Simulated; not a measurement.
A run: Ti2N; Kohn–Sham DFT with the PBEsol functional, run with PAW and 420 eV plane waves, no spin-orbit coupling.

Input:

Input:
```yaml
crystal:
  lattice:
    - [4.9021745423, 0, 0]
    - [0, 4.9021745423, 0]
    - [0, 0, 3.0034252972]
  atoms:
    - { symbol: Ti, position: [0.7969636218, 0.2030363782, 0.5] }
    - { symbol: Ti, position: [0.2030363782, 0.7969636218, 0.5] }
    - { symbol: Ti, position: [0.2969636218, 0.2969636218, 0] }
    - { symbol: Ti, position: [0.7030363782, 0.7030363782, 0] }
    - { symbol: N, position: [0.5, 0.5, 0.5] }
    - { symbol: N, position: [0, 0, 0] }
basis: { ecutwfc: 420, ecutrho_ratio: 4, xc_grid: 2, fft_grid_basis: typed }
kpoints: { mp_grid: { grid: [10, 10, 15] } }
hamiltonian:
  xc: pbesol
  dispersion: none
  pseudopotentials: { kind: paw }
scf: { occupations: { method: fermi_dirac, width: 0.05 }, convergence: { dr2_threshold: 0.0000000006 } }
output: { forces: true, stress: true }
```

Output (explanatory and most iteration lines left out):

```
Pseudopotential: Ti, paw, valence charge 12
Pseudopotential: N, paw, valence charge 5
Crystal: 6 atoms, lattice volume = 72.176 Å³
Basis set: ecut = 420 eV, 1375 PW (Γ), exchange–correlation on 72×72×48 points (8 copies of the dense FFT grid, shifted against one another)
Bands: 35, of which v1, the nominal top of the filled ones, is band 29 counted from 1 (28 counted from 0)
Symmetry: 16 space group operations
Space group: P42/mnm (ITA 136), of the structure as read, at distance tolerance 4.2e-5 Å
k-points: 168 of 1500
Functional: x = pbesol(κ = 0.804, μ = 0.12345679012345678), c = pbesol(β = 0.046)
SCF iter   1: F=—  HF=-10661.382344 eV  |F-HF|=—  |Δ(HF+E_count)|=         —  Δρ=1.04e-2  dr2=4.58e-2  ethr=1.77e-3  ⟨swp⟩=4.6  Hψ=23167  notcnv=0  defer=1
SCF iter   2: F=—  HF=-10661.370668 eV  |F-HF|=—  |Δ(HF+E_count)|=   1.17e-2  Δρ=5.24e-3  dr2=1.12e-2  ethr=7.90e-5  ⟨swp⟩=2.0  Hψ=9156  notcnv=0  defer=11
SCF 1 converged in 9 iterations: F = -10661.368148 eV  dr2 = 2.75e-11
SCF converged after 9 iterations
Free energy (F): -10661.368148 eV
Internal energy: -10661.345349 eV  (E = F + TS)
E sigma→0 (E₀):  -10661.356749 eV
Entropy (-TS):   -0.022799 eV (-3.800 meV/atom)
Fermi energy:    14.910512 eV
--- Forces (eV/Å), atoms counted from 1 ---
  atom   1  Ti    -0.00000210     0.00000210     0.00000000
  atom   2  Ti     0.00000210    -0.00000210    -0.00000000
  atom   3  Ti    -0.00000210    -0.00000210    -0.00000000
  atom   4  Ti     0.00000210     0.00000210     0.00000000
  atom   5  N     -0.00000000     0.00000000    -0.00000000
  atom   6  N      0.00000000     0.00000000     0.00000000
--- Stress (GPa, compression-positive) ---
        0.005690      -0.000000       0.000000
       -0.000000       0.005690      -0.000000
        0.000000      -0.000000       0.002083
  P = ⅓ Tr σ = 0.0045 GPa (0.045 kbar)
```

Stability against distortions was not tested. All final runs are without spin polarisation. The cell is Ti$_{2}$N in the anti-rutile structure (space group P4_2/mnm, No. 136).
